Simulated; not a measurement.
Start of a relaxation of (Ti,Nb)2AlC alloy cell Al2Nb3TiC2 (211 MAX phase start), prepared with a machine-learned potential:

```
CELL_PARAMETERS angstrom
      3.12513     0.00000     0.00000
      0.00000     5.42184     0.00000
      0.00000     0.00000    13.83332
ATOMIC_POSITIONS crystal
  Nb 0.00000 0.33513 0.09348
  Ti 0.50000 0.83290 0.08352
  Nb 0.50000 0.16868 0.91634
  Nb 0.00000 0.66526 0.91168
  Nb 0.50000 0.16868 0.58366
  Nb 0.00000 0.66526 0.58832
  Nb 0.00000 0.33513 0.40652
  Ti 0.50000 0.83290 0.41648
  Al 0.00000 0.32300 0.75000
  Al 0.50000 0.84370 0.75000
  Al 0.50000 0.14175 0.25000
  Al 0.00000 0.68856 0.25000
  C  0.00000 0.99537 0.00489
  C  0.50000 0.50416 0.00436
  C  0.00000 0.99537 0.49511
  C  0.50000 0.50416 0.49564
```

Computed with PBE (plane waves to 420 eV, PAW). No spin–orbit coupling; the runs are not spin-polarised. Its k-point mesh 10×6×3, Fermi–Dirac width 0.05 eV.

Held fixed: nothing of the cell; free forces relaxed under 0.03 eV/Å.

Problem. What does it relax into, and how much energy is released?

Solution. The energy falls by 0.178 eV, and the end has space group Pmm2, which the start had and the run cannot lower.

```
CELL_PARAMETERS angstrom
      3.09583     0.00000     0.00000
      0.00000     5.36254     0.00000
      0.00000     0.00000    13.94074
ATOMIC_POSITIONS crystal
  Nb 0.00000 0.33260 0.08972
  Ti 0.50000 0.83377 0.08706
  Nb 0.50000 0.16635 0.91211
  Nb 0.00000 0.66741 0.91253
  Nb 0.50000 0.16635 0.58789
  Nb 0.00000 0.66741 0.58747
  Nb 0.00000 0.33260 0.41028
  Ti 0.50000 0.83377 0.41294
  Al 0.00000 0.33355 0.75000
  Al 0.50000 0.83366 0.75000
  Al 0.50000 0.15743 0.25000
  Al 0.00000 0.67500 0.25000
  C  0.00000 0.99777 0.00369
  C  0.50000 0.50227 0.00252
  C  0.00000 0.99777 0.49631
  C  0.50000 0.50227 0.49748
```
